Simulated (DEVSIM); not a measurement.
## abrupt InP n-p junction

Device: abrupt InP n-p junction, at 300 K.

| layer (left to right) | material | thickness (μm) | Nd (cm⁻³) | Na (cm⁻³) | τn (s) | τp (s) |
|---|---|---|---|---|---|---|
| 1 | InP | 1.10 | 3.9e15 | - | 9.4e-9 | 9.4e-9 |
| 2 | InP | 250 | - | 5.1e14 | 9.4e-9 | 9.4e-9 |

Left contact: ohmic. Right contact: ohmic. Voltage is applied to the left contact. Recombination: SRH at mid-gap, radiative, Auger. Mobility is constant in doping.

This is a model device: material constants are rounded textbook-type values typed into the input, and sizes, dopings and lifetimes were drawn at random. Values at 300 K.

```tsv
parameter	InP
gap (eV)	1.344
affinity (eV)	4.38
permittivity	12.5
Nc (cm⁻³)	5.7e17
Nv (cm⁻³)	1.1e19
μn (cm²/Vs)	5200
μp (cm²/Vs)	170
B (cm³/s)	1.2e-10
Cn (cm⁶/s)	9e-31
Cp (cm⁶/s)	9e-31
```

Simulated with DEVSIM: 1D drift-diffusion, Boltzmann statistics, complete ionisation; no tunnelling, impact ionisation, image-force lowering or self-heating.

- Potential step across the device at zero bias = 0.957 V
- Largest field in the device at zero bias = 11000 V/cm

Dark reverse current:

```tsv
V (V)	J (A/cm²)
0.20	3.0e-9
0.50	6.0e-9
1.00	1.0e-8
1.50	1.4e-8
2.00	1.7e-8
3.00	2.2e-8
4.00	2.7e-8
5.00	3.1e-8
6.50	3.6e-8
8.00	4.1e-8
10.00	4.7e-8
```

Dark forward current:

```json
[
 {"V (V)": "-0.05", "J (A/cm²)": "-2.1e-9"},
 {"V (V)": "-0.20", "J (A/cm²)": "-6.1e-8"},
 {"V (V)": "-0.30", "J (A/cm²)": "-4.7e-7"},
 {"V (V)": "-0.45", "J (A/cm²)": "-1.0e-5"},
 {"V (V)": "-0.60", "J (A/cm²)": "-0.00031"},
 {"V (V)": "-0.70", "J (A/cm²)": "-0.0046"},
 {"V (V)": "-0.85", "J (A/cm²)": "-0.051"},
 {"V (V)": "-1.00", "J (A/cm²)": "-0.12"},
 {"V (V)": "-1.15", "J (A/cm²)": "-0.21"},
 {"V (V)": "-1.25", "J (A/cm²)": "-0.26"},
 {"V (V)": "-1.40", "J (A/cm²)": "-0.35"},
 {"V (V)": "-1.55", "J (A/cm²)": "-0.44"},
 {"V (V)": "-1.65", "J (A/cm²)": "-0.50"},
 {"V (V)": "-1.80", "J (A/cm²)": "-0.59"}
]
```
